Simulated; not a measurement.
**How far PBE and r2SCAN part for Ni3Ge, pressure 15 GPa**

The parent structure is Ni3Ge in the Cu3Au type structure (space group Pm-3m, No. 221; a = 3.578 Å; non-magnetic; a cell from a computed database, its experimental status unchecked).

(Cell as relaxed with PBE.)

Levels (PAW, earlier PAW set): PBE (420 eV, without spin-orbit coupling); r2SCAN (500 eV, without spin-orbit coupling).

Each level relaxes its own structure.

| base | PBE | r2SCAN |
|---|---|---|
| volume per atom | 11.45 Å³ | 11.04 Å³ |
| lattice parameter a | 3.578 Å | 3.534 Å |
| band gap | zero | zero |
| largest site moment | 0.00 μB | 0.04 μB |

Modification: cell and atoms relaxed at a pressure of 15 GPa.

```
quantity              PBE  r2SCAN
---------------  --------  ------
volume per atom  10.71 Å³     [?]
band gap             zero     [?]
```

Problem. What does r2SCAN give?

Solution. 
- volume per atom, r2SCAN: 10.39 Å³
- band gap, r2SCAN: zero

PBE's volume per atom lies 0.32 Å³ above r2SCAN's (3.1 %); the two agree on the band gap. Neither level is exact; r2SCAN is the comparison here, not a measurement.

Other magnetic orders, which the real material may have, were not ruled out. Load acts through the strain it causes; cell and atoms are relaxed under it. Stability against distortions was not tested. No other phases were tried under pressure. Seeded moments were not kept for the base and pressure 15 GPa. Spin-polarised in the final run: r2SCAN pressure 15 GPa and r2SCAN base; the other runs are not. The zero or small gap of Ni3Ge can change with the level of theory.
